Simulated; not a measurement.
K₃OI (Pm-3m, No. 221, 5 atoms in the cell; start mp-28171), treated with PBEsol (plane waves, PAW).

Run with plane-wave cutoff 500 eV, 8×8×8 k mesh, Fermi–Dirac smearing 0.05 eV, scalar-relativistic PAW data made under PBE.

Cell (relaxed at this level):

```cif
data_IK3O
_chemical_formula_sum 'K3 I1 O1'
_space_group_name_H-M_alt 'Pm-3m'
_space_group_IT_number 221
_space_group_name_Hall '-P 4 2 3'
_cell_length_a 5.26005
_cell_length_b 5.26005
_cell_length_c 5.26005
_cell_angle_alpha 90.000
_cell_angle_beta 90.000
_cell_angle_gamma 90.000
loop_
_atom_site_label
_atom_site_type_symbol
_atom_site_symmetry_multiplicity
_atom_site_Wyckoff_symbol
_atom_site_fract_x
_atom_site_fract_y
_atom_site_fract_z
_atom_site_occupancy
K1 K 3 d 0.00000 0.00000 0.50000 1
I1 I 1 b 0.50000 0.50000 0.50000 1
O1 O 1 a 0.00000 0.00000 0.00000 1
```

### Question
Predict the band gap.

### Answer

- band gap = 1.10 eV (on the SCF k mesh)

Note: the relaxation could not lower the start's symmetry, so the cell can be a saddle point above a distorted one.

Spin–orbit coupling is not included.

The computed numbers hold no vibrational or temperature effects.

The result took around 60 core-seconds (rough).

A start named mp-… is a Materials Project structure, which need not be a measured phase.
